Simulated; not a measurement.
# zincblende AlSb (F-43m): a fit under hydrostatic pressure (both signs)

Cell and atoms relaxed with r2SCAN to each stress σ (compression positive); gaps by r2SCAN with spin-orbit coupling, rigid bands (plane waves, PAW). Unloaded cell: a = b = c = 4.3681 Å, α = β = γ = 60.00°.

```
σ (GPa)  ln(V/V₀) (%)  gap (eV)
-------  ------------  --------
0                   0     1.298
-2.00            3.90     1.347
5.00            -7.61     1.177
10.00          -13.44     1.056
```

Q: Fit E_g = 1.298 eV + aσ + bσ² and ε = cσ + dσ² to the loaded rows by least squares.

A: a = -0.0243 eV/GPa, b = 1.32e-05 eV/GPa²; c = -1.77 %/GPa, d = 0.0435 %/GPa².

Q: One run was withheld, at σ = 2.00 GPa. Predict its gap and its ln(V/V₀), then set them beside the run.

A: E_g = 1.298 + (-0.0243)(2.00) + (1.32e-05)(2.00)² = 1.249 eV and ε = (-1.77)(2.00) + (0.0435)(2.00)² = -3.37 %. The run gave 1.248 eV and -3.33 %, misses of 0.001 eV and 0.04 percentage points.

Gaps are resolved to about 0.01 eV; third decimals are kept for the arithmetic. Every relaxation keeps the zincblende phase (space group F-43m under this load), so a transition, a distortion that breaks the symmetry or fracture can't show.
